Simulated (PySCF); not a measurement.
## Converging the cutoff of the density grid: Li (Im-3m, 1 atom in the cell)

```
Li
1.0
   -1.75023     1.75023     1.75023
    1.75023    -1.75023     1.75023
    1.75023     1.75023    -1.75023
Li
1
Direct
  0.00000   0.00000   0.00000
```

Method of the run: PySCF 2.14.0 with PBESOL, Gaussian basis gth-dzvp-molopt-sr, GTH pseudopotentials gth-pbe, FFT density fitting with multigrid.

Base settings: cell.basis = gth-dzvp-molopt-sr; cell.pseudo = gth-pbe; cell.ke_cutoff = 140 Ha; cell.spin = 1; make_kpts mesh = 5 5 5; mf.xc = PBESOL; smearing.sigma = 0.00367493 Ha; smearing.method = gauss; cell.precision = 1e-07; solver class = KUKS.

The second cell is the first with its lattice scaled by 0.98.

The mesh stays at the base's, so the ladder's end is converged at best in this setting alone.

Only quantities that move along the ladder and can be compared are tabulated.

Core times come from one kind of shared machine, to one figure; runs under 30 s give none.

The starting cell has typed, rounded lattice constants, without a prior relaxation at this level. Its lattice was rescaled by up to half a per cent. Values carry the incompleteness of an atom-centred basis. Without a gap this mesh is coarse (it stands for a supercell whose shortest vector is 15 Å).

Steps (cell.ke_cutoff): 56 Ha; 70 Ha; 84 Ha; 98 Ha; 112 Ha; 126 Ha; 140 Ha; 168 Ha; 189 Ha; 210 Ha; 245 Ha; 280 Ha.

### Question
What is the coarsest cell.ke_cutoff that holds the free energy within 2 meV/atom of the last step, with all finer ones?

### Answer
140 Ha; the step before is off by 6.8 meV/atom.

### Question
What is the coarsest cell.ke_cutoff that holds the energy of the compressed cell less the first within 0.5 meV/atom of the last step, with all finer ones?

### Answer
168 Ha; the step before is off by 2.7 meV/atom.

| cell.ke_cutoff | free energy less the last step's (meV/atom) | energy of the compressed cell less the first (meV/atom) | core time / last (rough) |
|---|---|---|---|
| 56 Ha | -224.77 | 13.84 | – |
| 70 Ha | -138.70 | 17.43 | – |
| 84 Ha | -79.88 | 9.73 | 0.5 |
| 98 Ha | -46.02 | 9.67 | 0.6 |
| 112 Ha | -20.85 | 6.88 | 0.7 |
| 126 Ha | -6.83 | 3.67 | 0.9 |
| 140 Ha | -1.45 | -1.71 | 0.8 |
| 168 Ha | -0.16 | 1.06 | 0.9 |
| 189 Ha | 0.00 | 0.96 | 0.9 |
| 210 Ha | 0.00 | 0.95 | 0.9 |
| 245 Ha | 0.00 | 0.96 | 1 |
| 280 Ha | 0.00 | 0.96 | 1 |

Two neighbours can agree and both be off: 84 Ha and 98 Ha differ by 0.06 meV/atom in the energy of the compressed cell less the first, yet lie about 8.7 meV/atom from the last step.

Left out of this page: 4 runs of the series outside the window shown, repeating another row's setting, or not comparable.
